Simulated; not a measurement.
Troubleshooting the program: a failed run on NaCuSe (P4/nmm, 6 atoms in the cell). The aim is a self-consistent single point with DFT, revPBE, plane waves, default PAW files made with PBE.

Cell that was meant: a = 4.1000 Å, b = 4.1000 Å, c = 6.8200 Å, α = 90.00°, β = 90.00°, γ = 90.00°.

Part of the input:

Input:
```yaml
kpoints:
  mp_grid: { grid: [4, 4, 3] }
hamiltonian:
  xc: gga
  pseudopotentials: { kind: paw }
scf:
  occupations: { method: cold, width: 0.136 eV }
```

Log, with long lists cut:

```
Error: YAML parse error: error: line 17 column 7: hamiltonian.xc: unknown variant `gga`, expected one of `lda`, `lda-pw`, `pw92`, `pbe`, `pbesol`, `rpbe`, `revpbe`, `blyp`, `pbe0`, `revpbe0`, `b3lyp`, `b3lyp5`, `hse06`, `wpbeh`, `hiss`, `lc_wpbe`, `cam_b3lyp`, `hf`, `r2scan`, `r2scanh`, `r2scan0`, `r2scan50`
  --> <input>:17:7
   |
15 |   mp_grid: { grid: [4, 4, 3] }
16 | hamiltonian:
17 |   xc: gga
   |       ^ hamiltonian.xc: unknown variant `gga`, expected one of `lda`, `lda-pw`, `pw92`, `pbe`, `pbesol`, `rpbe`, `revpbe`, `blyp`, `pbe0`, `revpbe0`, [...]
18 |   pseudopotentials: { kind: paw }
19 | scf:
   |
```

Q: From the messages shown, name the fault and mend the input.

A: The fault is a value that the program does not know. The key takes a closed list of words, and names differ between codes. To fix it, use one of the words that the key accepts. The program stopped before any SCF iteration.

The sound input it was made from differs as follows (other fixes are possible):
```diff
-  xc: gga
+  xc: revpbe
```

With that input, the run converged in 7 iterations: free energy E − TS (on the zero of these files) -27184.6831 eV; pressure 2.10 GPa; largest force (vector length) 0.210 eV/Å (DFT, revPBE, plane waves, default PAW files made with PBE).

On the sound input: the starting cell comes from a database of published, mostly measured structures (it also holds non-ambient and calculated ones), without a prior relaxation at this level. Spin polarisation is off. The program's pressure includes its estimate of the finite-basis (Pulay) stress. A gap is left out here, as mesh or smearing make it unsure.
